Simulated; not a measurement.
Band offsets of ZnS less AlAs at a (11-20) junction, both in the wurtzite type (AlAs and ZnS held in this type, which need not be the stable form) on the lattice of AlAs, plain interfaces, from a 7/7 superlattice relaxed at PBE. Every level ran on that geometry; hybrids on coarser meshes.

Methods: PBE (plane waves to 420 eV, PAW); HSE06 (plane waves to 420 eV, PAW). Geometries and values that name no level are of the first. No spin–orbit coupling; PBE gaps are too small against experiment. Its k-point mesh 4×4×1, Fermi–Dirac width 0.01 eV. HSE06 ran on meshes of its own (3×3×5, 3×3×1); its edges and gaps are taken over the mesh and over extra points off it, mostly where PBE has its edges.

| level | valence offset (eV) | conduction offset (eV) | alignment |
|---|---|---|---|
| PBE | -0.83 | – | – |
| HSE06 edges, PBE line-up | … | … | … |
| HSE06 | … | … | – |

**Question.** Complete the blanks.

**Answer.** 
- HSE06 edges, PBE line-up, valence offset (eV): -1.09
- HSE06 edges, PBE line-up, conduction offset (eV): -0.89
- HSE06 edges, PBE line-up, alignment: type II
- HSE06, valence offset (eV): -1.14
- HSE06, conduction offset (eV): -0.94

Against the last row, PBE's valence offset differs by +0.31 eV (PBE less that row).
